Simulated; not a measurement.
Worked example: self-consistent single point of a (110) slab of AlSb (cut from a parent of space group no. 216; 8 atoms in the cell) in the unnamed code.

Method of the run: PBE (plane waves, PAW; the unnamed code).

```xyz
8
Lattice="6.1216 0.0000 0.0000 0.0000 4.3286 0.0000 0.0000 0.0000 20.4929" Properties=species:S:1:pos:R:3 pbc="T T T"
Al     0.0000     1.0822     9.1643
Al     3.0608     3.2465     7.0000
Al     0.0000     1.0822    13.4929
Al     3.0608     3.2465    11.3286
Sb     1.5304     1.0822     7.0000
Sb     4.5912     3.2465     9.1643
Sb     1.5304     1.0822    11.3286
Sb     4.5912     3.2465    13.4929
```

Reference input (self-consistent single point, DFT, PBE, plane waves, default PAW files): basis.ecutwfc = 30.9 Ry; kpoints.mp_grid.grid = 4 5 1; hamiltonian.xc = pbe; hamiltonian.pseudopotentials = {kind: paw} (the program's default PAW files); scf.occupations.method = fermi_dirac; scf.occupations.width = 0.0007 Ry. This run's input differs from it in these lines:

Unnamed-code input:
```diff
@@ -15,3 +15,3 @@
 basis:
-  ecutwfc: 30.9 Ry
+  ecutwfc: 18.4 Ry
 kpoints:
```

The program printed (abridged):

```
SCF iter   1: F=—  HF=-28081.297142 eV  |F-HF|=—  |Δ(HF+E_count)|=         —  Δρ=7.68e-3  dr2=1.56e-1  ethr=1.77e-3  ⟨swp⟩=8.8  Hψ=1797  notcnv=0
all-band conjugate gradients solve this SCF's bands
preconditioner: auto → Resta (q_TF=auto, 1.948 Å⁻¹)
SCF iter   2: F=—  HF=-28081.224287 eV  |F-HF|=—  |Δ(HF+E_count)|=   7.29e-2  Δρ=2.80e-3  dr2=1.97e-2  ethr=2.17e-4  ⟨swp⟩=2.2  Hψ=849  notcnv=0  defer=20
   [... lines left out ...]
SCF iter   5: F=—  HF=-28081.225102 eV  |F-HF|=—  |Δ(HF+E_count)|=   1.34e-5  Δρ=6.90e-5  dr2=6.36e-5  ethr=1.29e-6  ⟨swp⟩=2.0  Hψ=480  notcnv=0  defer=20
SCF iter   6: F=—  HF=-28081.224855 eV  |F-HF|=—  |Δ(HF+E_count)|=   2.46e-4  Δρ=2.19e-5  dr2=5.74e-6  ethr=8.84e-8  ⟨swp⟩=2.0  Hψ=521  notcnv=0  defer=20
SCF iter   7: F=—  HF=-28081.224859 eV  |F-HF|=—  |Δ(HF+E_count)|=   3.60e-6  Δρ=8.55e-6  dr2=1.04e-6  ethr=7.98e-9  ⟨swp⟩=3.0  Hψ=773  notcnv=0  defer=20
SCF iter   8: F=-28081.224859 eV  HF=-28081.224859 eV  |F-HF|=5.77e-8  |Δ(HF+E_count)|=   2.78e-7  Δρ=1.98e-6  dr2=2.77e-8  ethr=1.39e-10  ⟨swp⟩=13.6  Hψ=1940  notcnv=0
SCF 1 converged in 8 iterations: F = -28081.224859 eV  dr2 = 2.77e-8
Free energy (F): -28081.224859 eV
Internal energy: -28081.224859 eV  (E = F + TS)
E sigma→0 (E₀):  -28081.224859 eV
Fermi energy:    0.297313 eV
--- Forces (eV/Å), atoms counted from 1 ---
  atom   1  Al     0.07539112     0.00000000    -0.02714146
  atom   2  Al    -0.55743964     0.00000000     0.83620930
  atom   3  Al    -0.55743964     0.00000000    -0.83620930
  atom   4  Al     0.07539112     0.00000000     0.02714146
  atom   5  Sb     0.02076397    -0.00000000    -1.09124339
  atom   6  Sb     0.46128402    -0.00000000    -0.49306566
  atom   7  Sb     0.46128402    -0.00000000     0.49306566
  atom   8  Sb     0.02076397    -0.00000000     1.09124339
--- Stress (GPa, compression-positive) ---
        0.501427      -0.000000       0.000000
       -0.000000       0.733861       0.000000
        0.000000       0.000000       0.813173
  P = ⅓ Tr σ = 0.6828 GPa (6.828 kbar)
  The stress holds the Pulay correction. Without it, at fixed plane waves, as pw.x and ABINIT print it: P = -9.9479 GPa
```

The run converged in 8 iterations. Against the reference run the free energy goes up by 626 meV/atom, the largest force stays at 1.091 eV/Å and the gap on the mesh moves little (0.565 to 0.566 eV).

The starting cell has typed, rounded lattice constants, without a prior relaxation at this level. The slab is cut from that crystal, and its faces are unrelaxed. Its lattice was rescaled by up to half a per cent. Spin-orbit coupling is off. Forces in this geometry exceed 1 eV/Å. The cutoff lies below the one recommended for these files.
